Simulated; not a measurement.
Terminations of the (0001) surface of wurtzite CdS (Cd plane on top), measured from the surface '2x2 with 2 H on 4 top atoms'. Atoms come from or go to: C: graphite, Cd: hcp Cd, F: ½ F2(g), H: ½ H2(g), Mg: hcp Mg, S: ⅛ S8(g), Si: silicon. ΔE is the energy of forming the row's surface from that one (negative: more stable at these reservoirs); the vacuum level's shift is aligned on the shared bottom. No zero-point or thermal terms. These are constructed structures in small cells; real faces may alloy, dewet or reconstruct in larger ones, and not all known structures of the face are among them. Slabs of about 14 Å with all that they carry, Fermi-Dirac smearing of 0.025 eV. Bottom of the slabs: H caps. Relaxed from the named starts with such symmetry as they have, on meshes of like density; energies extrapolated to zero smearing; no spin-orbit coupling, no U. Spin-polarised runs, if any, are marked in brackets, and their order is one that fits the cell; the others ran without spin. A dash marks a value that is undefined for that row (no clear gap, or no work function of a gapped slab) or was not read reliably on its mesh.

Level of theory: PBE (plane waves to 420 eV, PAW).

```
surface                                                        atoms added per 1x1  ΔE per 1x1 (eV)  slab gap (eV)  shift of the vacuum level (eV)  work function (eV)
-------------------------------------------------------------  -------------------  ---------------  -------------  ------------------------------  ------------------
2x2 Si adatom at T4                                               -0.5 H, +0.25 Si             0.32              –                           -0.87                   –
Cd trimer, 2x2                                                    +0.75 Cd, -0.5 H             0.24           0.47                           -1.76                   –
2x2 with 3 H on 4 top atoms [spin, 1.0 μB a cell]                          +0.25 H             0.50              –                            0.22                   –
S trimer, 2x2 (1 S–S bonds broke)                                  -0.5 H, +0.75 S            -0.46           0.67                            0.24                   –
2x2 with 2 H on 4 top atoms                                                   none             0.00           1.59                            0.00                   –
2x2 Mg adatom at H3 (3 Mg–S bonds formed; 3 Cd–S bonds broke)     -0.5 H, +0.25 Mg            -0.01           0.44                           -1.52                   –
2x2 with 2 F on 4 top atoms (2 Cd–F bonds formed)                   +0.5 F, -0.5 H            -1.67           1.42                           -0.24                   –
H on every top atom                                                         +0.5 H             1.02              –                            0.58                   –
SH on every top atom                                                  +0.5 H, +1 S            -0.34              –                           -0.01                6.68
CH3 on every top atom                                                 +1 C, +2.5 H             0.16              –                           -0.65                   –
2x2 Si adatom at H3                                               -0.5 H, +0.25 Si             0.44           0.32                           -1.34                   –
2x2 S adatom at T4 (1 S–S bonds broke)                             -0.5 H, +0.25 S            -0.25           0.84                           -0.52                   –
```
